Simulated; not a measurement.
Step 1 of the relaxation of Cu interstitial in zinc-blende ZnS, charge +1: positions (Å) and forces (eV/Å). Computed with PBE, PAW (plane waves to 420 eV). 2×2×2 shifted k-points, no spin polarisation. The relaxation began from host sites, with small random moves. Other starts of this defect can end lower.

```
65
Lattice="10.8872 0.0000 0.0000 0.0000 0.0000 -10.8872 0.0000 10.8872 0.0000" Properties=species:S:1:pos:R:3:forces:R:3 pbc="T T T"
Zn     0.0190     0.0303    -0.0482   -1.0556   -1.1282    0.8251
Zn     0.0204     2.7462    -2.6709   -1.2693    0.7756   -1.7137
Zn     2.6948     2.7754    -0.0002    0.9251    0.5465    1.2213
Zn     2.7294    -0.0198    -2.6657    0.6428   -0.9640   -1.1705
S      1.3598     4.0305    -1.3904    0.1031    0.7537    0.3011
S      1.3203     1.3175    -4.0909    0.3759    0.3199    0.3255
S      4.0280     1.3593    -1.3362    0.2951    0.1414   -0.0174
S      4.0831     4.0789    -4.0745   -0.0955   -0.0726   -0.0076
Zn    -0.0080     5.4472     0.0021   -0.1209    0.0885    0.1081
Zn     0.0000     8.1683    -2.7303   -0.3241   -0.2691   -0.2317
Zn     2.7262     8.1724     0.0035    0.0623   -0.1596    0.1722
Zn     2.7278     5.4462    -2.7279    0.1192    0.1428   -0.1922
S      1.3338     9.4765    -1.3805    0.1982    0.3066    0.2411
S      1.3521     6.8064    -4.0827    0.0889   -0.0779    0.0879
S      4.0749     6.8068    -1.3570   -0.0730   -0.0630   -0.0068
S      4.0785     9.5336    -4.0796   -0.0722    0.0742    0.1951
Zn    -0.0054    -0.0019    -5.4505   -0.2392   -0.2691   -0.1456
Zn    -0.0048     2.7238    -8.1580   -0.1587    0.1333    0.0927
Zn     2.7225     2.7131    -5.4412    0.0218    0.0870   -0.0162
Zn     2.7233    -0.0089    -8.1655    0.1072   -0.1443    0.1333
S      1.3551     4.0883    -6.8006    0.0537   -0.1869   -0.0052
S      1.3150     1.3228    -9.5332    0.3827    0.3458    0.0015
S      4.0882     1.3586    -6.7977   -0.1981    0.0257   -0.1190
S      4.0817     4.0913    -9.5238   -0.1564   -0.1448   -0.1437
Zn    -0.0036     5.4511    -5.4471   -0.0769    0.0046    0.0080
Zn    -0.0018     8.1597    -8.1721   -0.0384    0.0709    0.0464
Zn     2.7283     8.1676    -5.4378   -0.0328   -0.0106   -0.0483
Zn     2.7172     5.4362    -8.1632   -0.0143    0.1139    0.0515
S      1.3535     9.5257    -6.7994    0.0582    0.0208   -0.0700
S      1.3519     6.8049    -9.5255    0.1131   -0.0845   -0.1520
S      4.0746     6.8061    -6.8081    0.0230   -0.0400    0.0396
S      4.0854     9.5179    -9.5246   -0.1066    0.1392   -0.0861
Zn     5.4401     0.0050     0.0066    0.1087   -0.1682    0.1533
Zn     5.4455     2.7305    -2.7225    0.0774    0.0176   -0.1089
Zn     8.1691     2.7276    -0.0058   -0.0876    0.0377    0.1885
Zn     8.1726     0.0053    -2.7208   -0.1639   -0.2860   -0.2387
S      6.8101     4.0769    -1.3569   -0.1232   -0.0514    0.0123
S      6.8052     1.3519    -4.0825   -0.0777    0.0654    0.1434
S      9.5407     1.3800    -1.4159   -0.1755   -0.1241    0.4142
S      9.5204     4.0880    -4.0784    0.1959   -0.1527    0.1043
Zn     5.4416     5.4524     0.0001    0.0977    0.0350    0.0219
Zn     5.4455     8.1594    -2.7154   -0.0071    0.0290   -0.0956
Zn     8.1658     8.1730     0.0048   -0.0240   -0.0158    0.0295
Zn     8.1679     5.4399    -2.7140   -0.0517    0.0747   -0.0894
S      6.7956     9.5269    -1.3593    0.0530    0.1554   -0.0019
S      6.7957     6.8054    -4.0807    0.0763   -0.0340    0.0581
S      9.5189     6.8033    -1.3559    0.1265   -0.0004   -0.0555
S      9.5300     9.5192    -4.0868   -0.0321    0.0792    0.0880
Zn     5.4369     0.0055    -5.4460    0.0896   -0.1044    0.0087
Zn     5.4361     2.7188    -8.1693    0.0631    0.0233    0.0719
Zn     8.1577     2.7171    -5.4430    0.0180    0.0548   -0.0087
Zn     8.1702    -0.0006    -8.1578   -0.0172   -0.0647    0.0176
S      6.8016     4.0759    -6.8096   -0.0164    0.0485    0.0240
S      6.8006     1.3606    -9.5181    0.0593    0.0200   -0.1948
S      9.5313     1.3623    -6.7972   -0.0128    0.0147   -0.0454
S      9.5304     4.0788    -9.5332    0.0307   -0.0512   -0.0113
Zn     5.4441     5.4480    -5.4358    0.0214    0.0078   -0.1145
Zn     5.4370     8.1641    -8.1714    0.1103   -0.0357    0.1280
Zn     8.1706     8.1642    -5.4364   -0.0622   -0.0414   -0.0587
Zn     8.1619     5.4518    -8.1665    0.0022   -0.0358    0.0543
S      6.8057     9.5249    -6.7957   -0.0410    0.0084   -0.0578
S      6.8112     6.8086    -9.5219   -0.0868   -0.0265   -0.0778
S      9.5294     6.8089    -6.8117   -0.0364   -0.0325    0.0398
S      9.5289     9.5293    -9.5343    0.1464    0.2210   -0.1756
Cu     1.3855     1.4114    -1.3820    0.2005   -0.1438    0.0526
```

The cell's energy here lies 1.23 eV above the relaxed end, reached after 19 steps.
